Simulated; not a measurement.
The slab is beta-cristobalite SiO2(100) with geminal silanols, 2x2 cell, lowest Si atoms H-capped and held; cell 10.3 x 10.3 Å; in-plane lattice constant set by hand; about 5 Å thick over the host's atoms, 20 atoms held. Calculation: PBE-D3(BJ) (plane waves to 420 eV, PAW). k mesh 1 x 1 x 1. The slab states were run without spin polarisation. A thicker slab, a larger cell or a denser mesh can move such energies by a tenth of an eV or more. No zero-point or entropy terms are included. Each state was relaxed from one prepared geometry.

End state of this step: TMB exchanges a ligand with a surface O-H group and alkane forms. Atoms near the product:

```csv
atom,x (Å),y (Å),z (Å)
Si(2),5.306,0.334,5.752
Si(3),5.768,5.377,5.647
O(16),5.743,1.591,4.806
O(38),9.286,0.680,6.839
H(39),8.336,0.484,6.656
O(42),9.839,5.586,7.087
H(43),8.887,5.399,6.951
O(44),4.120,0.724,6.783
H(45),3.183,0.477,6.597
O(46),6.687,-0.004,6.601
H(47),6.606,-0.726,7.246
O(48),7.346,4.963,5.882
H(49),7.881,4.648,5.131
O(50),5.091,5.531,7.124
H(51),5.623,2.487,8.447
B(a0),5.313,6.328,8.223
C(a1),6.614,2.794,8.797
H(a2),7.215,3.132,7.945
H(a3),6.511,3.611,9.521
H(a4),7.116,1.946,9.274
C(a5),4.319,6.174,9.430
H(a6),4.762,6.441,10.399
H(a7),3.476,6.873,9.273
H(a8),3.881,5.168,9.494
C(a9),6.519,7.351,8.261
H(a10),7.334,6.919,8.867
H(a11),6.955,7.578,7.277
H(a12),6.236,8.278,8.786
```

**Question.** What energy does it take to move CH4 into the gas, one a cell, with the surface relaxed behind it, and what are its closest contacts before it leaves?

**Answer.** 0.17 eV. Its closest contacts to the rest of the cell: H(a2)...O(48) 2.76 Å, H(51)...O(44) 2.85 Å, H(a2)...H(43) 2.99 Å.

Here TMB is trimethylboron. The cristobalite slab is an idealised model of a hydroxylated silica surface, not a relaxed bulk phase.
